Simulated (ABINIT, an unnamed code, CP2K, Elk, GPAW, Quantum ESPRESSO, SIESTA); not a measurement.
# One structure in several programs: P (P1, 4 atoms in the cell)

Self-consistent single point.

```xyz
4
Lattice="1.6550 -5.2400 0.0000 1.6550 5.2400 0.0000 0.0000 0.0000 4.3800" Properties=species:S:1:pos:R:3 pbc="T T T"
P      1.6511     4.1904     4.0201
P      1.6508     1.0751     1.8010
P      1.6295    -1.0735     2.5628
P      1.6886    -4.1919     0.3761
```

Shared settings, as the unnamed code writes them: kpoints.mp_grid.grid = 5 5 4; scf.occupations.method = fermi_dirac; scf.occupations.width = 0.0015 Ry. Potentials and cutoffs stand in the table.

```csv
code,model,pressure (GPa),largest force (eV/Å),gap on the mesh (eV),cutoff
GPAW,"LDA (Perdew-Wang 92), GPAW PAW datasets LDA (gpaw-data 1.0.1)",-0.52,0.868,0.108,600 eV
unnamed code,"LDA (PW92), default PAW files made with PBE",-0.90,0.829,0.107,default
SIESTA,"LDA PW92, numerical atomic orbitals DZP, PseudoDojo LDA standard norm-conserving potentials (rewritten from UPF to PSML)",-0.54,1.055,0.160,grid 350 Ry
Quantum ESPRESSO,"LDA (PZ), GBRV 1.5 ultrasoft (LDA) pseudopotentials",-0.82,0.840,0.109,40 Ry
ABINIT,"LDA (PW92), PAW (JTH v2.0 LDA PAW)",-0.89,0.833,0.103,571 eV
Elk,"LDA (PW92), all-electron FP-LAPW, Elk's shipped species files, default APW+lo basis",–,–,0.101,default
CP2K,"LDA (Pade form), GPW, DZVP-MOLOPT-SR-GTH basis, GTH-PADE potentials (GTH_POTENTIALS)",-0.48,0.852,0.121,grid 400 Ry
```

Size of the force on each atom (eV/Å): Sizes of forces hide their directions.

| code | P1 | P2 | P3 | P4 |
|---|---|---|---|---|
| GPAW | 0.386 | 0.846 | 0.479 | 0.868 |
| unnamed code | 0.346 | 0.818 | 0.470 | 0.829 |
| SIESTA | 0.575 | 1.007 | 0.594 | 1.055 |
| Quantum ESPRESSO | 0.356 | 0.827 | 0.474 | 0.840 |
| ABINIT | 0.350 | 0.822 | 0.472 | 0.833 |
| CP2K | 0.360 | 0.823 | 0.467 | 0.852 |

A dash marks a value that a program does not give, or that is left out as unsure.

Gaps are read on the mesh.

The spread over the programs that give each value: pressure within 0.42 GPa; largest force within 0.226 eV/Å; gap on the mesh within 0.059 eV.

SIESTA and CP2K use small atom-centred bases, whose incompleteness enters pressures, forces and empty levels differently from a plane-wave cutoff. Elk treats all electrons, but the usual bases taken here (sphere radii, linearisation, local orbitals, empty states) were not tested for convergence, so the values are no reference for the others. The unnamed code's pressure is given at a fixed set of plane waves, as the other plane-wave codes print theirs; with its correction for the finite basis it is -0.85 GPa. The same LDA comes in different parametrisations, which differ slightly. In the force vectors, SIESTA (by 0.250) lies more than 0.08 eV/Å from the median of the plane-wave programs.

The starting cell has typed, rounded lattice constants, without a prior relaxation at this level. Its atoms were displaced at random from the sites of space group no. 64.

Keys are those of the unnamed code.
